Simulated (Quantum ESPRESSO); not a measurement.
## Several settings converged on Y (P-3m1, 2 atoms in the cell)

```
Y
1.0
    1.81953    -3.15151     0.00000
    1.81953     3.15151     0.00000
    0.00000     0.00000     5.71281
Y
2
Direct
  0.33333   0.66667   0.25875
  0.66667   0.33333   0.75000
```

Base method: PBE, GBRV 1.5 ultrasoft (PBE) pseudopotentials (plane waves; Quantum ESPRESSO 7.5).

Base settings: ecutwfc = 40 Ry; ecutrho = 320 Ry; occupations = smearing; smearing = gauss; degauss = 0.0073499 Ry; potentials = {Y: y_pbe_v1.4.uspp.F.UPF}; K_POINTS = automatic 5 5 3 0 0 0; conv_thr = 1e-10 Ry.

The count of work is k-points × plane waves × bands × iterations; it is no time. Core times come from one kind of shared machine, to one figure; runs under 30 s give none.

**The k-point mesh at a smearing width of 0.05 eV**

In this ladder: degauss = 0.0036749 Ry.

The second cell is the first with its lattice scaled by 0.98.

Only quantities that move along the ladder and can be compared are tabulated.

| K_POINTS | free energy less the last step's (meV/atom) | energy of the compressed cell less the first (meV/atom) | pressure (GPa) | largest difference of a force vector from the last step's (eV/Å) | count of work / last | core time / last (rough) |
|---|---|---|---|---|---|---|
| automatic 4 4 2 0 0 0 | 26.44 | 29.73 | 0.96 | 0.080 | 0.010 | – |
| automatic 5 5 3 0 0 0 | 23.93 | 18.77 | 0.16 | 0.014 | 0.013 | – |
| automatic 7 7 4 0 0 0 | -4.78 | 19.81 | 0.20 | 0.014 | 0.031 | – |
| automatic 8 8 5 0 0 0 | 6.30 | 18.06 | 0.11 | 0.016 | 0.048 | – |
| automatic 9 9 5 0 0 0 | 0.69 | 17.05 | 0.05 | 0.007 | 0.055 | – |
| automatic 11 11 7 0 0 0 | 1.54 | 18.16 | 0.12 | 0.003 | 0.10 | 0.1 |
| automatic 14 14 8 0 0 0 | -1.14 | 17.24 | 0.04 | 0.002 | 0.19 | 0.2 |
| automatic 20 20 11 0 0 0 | -0.16 | 17.75 | 0.06 | 0.000 | 0.47 | 0.5 |
| automatic 25 25 14 0 0 0 | 0.00 | 17.63 | 0.06 | 0.000 | 1.0 | 1 |

Coarsest K_POINTS that holds the forces within 0.02 eV/Å of the last step, with all finer ones: automatic 5 5 3 0 0 0, at 0.013 of the last step's count of work; the step before is off by 0.080 eV/Å.

Coarsest K_POINTS that holds the energy of the compressed cell less the first within 1 meV/atom of the last step, with all finer ones: automatic 8 8 5 0 0 0, at 0.048 of the last step's count of work; the step before is off by 2.2 meV/atom.

Coarsest K_POINTS that holds the free energy within 0.5 meV/atom of the last step, with all finer ones: automatic 20 20 11 0 0 0; the step before is off by 1.1 meV/atom.

The energy difference between the two cells stays within 1 meV/atom of the last step's from automatic 8 8 5 0 0 0 on, the total only from automatic 20 20 11 0 0 0 on: much of the error is common to both cells and cancels.

**The width of Methfessel-Paxton smearing**

In this ladder: smearing = mp; K_POINTS = automatic 8 8 5 0 0 0.

Narrow widths need finer meshes than wide ones, so the last steps can hold mesh noise.

Only quantities that move along the ladder and can be compared are tabulated; pressure and forces are left out, as mesh noise rules them at narrow widths.

| degauss | free energy less the last step's (meV/atom) |
|---|---|
| 0.073499 Ry | -37.37 |
| 0.036749 Ry | -18.09 |
| 0.02205 Ry | -7.95 |
| 0.0147 Ry | -3.53 |
| 0.0073499 Ry | -0.75 |
| 0.0036749 Ry | 0.00 |

Widest degauss that holds the free energy within 2 meV/atom of the last step, with all finer ones: 0.0073499 Ry; the step before is off by 3.5 meV/atom.

On the base run: the starting cell has typed, rounded lattice constants, without a prior relaxation at this level. Its lattice was rescaled by up to half a per cent. One atom was moved a little off its site on purpose. Without a gap this mesh is coarse (it stands for a supercell whose shortest vector is 17 Å).

Left out of this page: 2 runs of the series outside the window shown, repeating another row's setting, or not comparable.
